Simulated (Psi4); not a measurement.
Psi4 1.11, PBE0/cc-pvdz, scf_type pk: C[C@@H]1C[Si@H](Cl)[C@H]1CCl, 18 atoms. The geometry is a generated start, not checked to be a minimum at this level.

* **task**: energy
* **method**: pbe0
* **basis**: cc-pvdz
* **scf_type**: pk
* **guess**: auto, which took SAD (default)
* **diis_max_vecs**: 10 (default)
* **scf_initial_accelerator**: adiis (default)
* **e_convergence**: 1e-06 (default)
* **d_convergence**: 1e-06 (default)
* **dft_radial_points**: 75 (default)
* **dft_spherical_points**: 302 (default)
* **basis functions**: 174
* **grid points**: 376121

On 4 threads. Build: conda-forge: OpenMP (LLVM), MKL, Libint2. Single runs; times are not shown.

Values of memory tried: 8 GB, 4 GB, 2 GB, 1 GB, 0.5 GB, 0.3 GB.

**Question.** What happens as the memory setting falls?

**Answer.** It runs down to 0.3 GB, the lowest tried, with the same result. At 8 GB: SCF: PK in core. From 2 GB down: SCF: PK on disk.

```json
[
 {"memory": "8 GB", "path": "SCF: PK in core", "peak memory": "2.6 GiB"},
 {"memory": "4 GB", "path": "SCF: PK in core", "peak memory": "2.4 GiB"},
 {"memory": "2 GB", "path": "SCF: PK on disk", "peak memory": "2.0 GiB"},
 {"memory": "1 GB", "path": "SCF: PK on disk", "peak memory": "1.1 GiB"},
 {"memory": "0.5 GB", "path": "SCF: PK on disk", "peak memory": "0.89 GiB"},
 {"memory": "0.3 GB", "path": "SCF: PK on disk", "peak memory": "0.69 GiB"}
]
```

Peak memory is the kernel's count for the largest process, libraries included and scratch files not. The peak passes the setting at 2 GB, 1 GB, 0.5 GB, 0.3 GB: it is no hard cap.
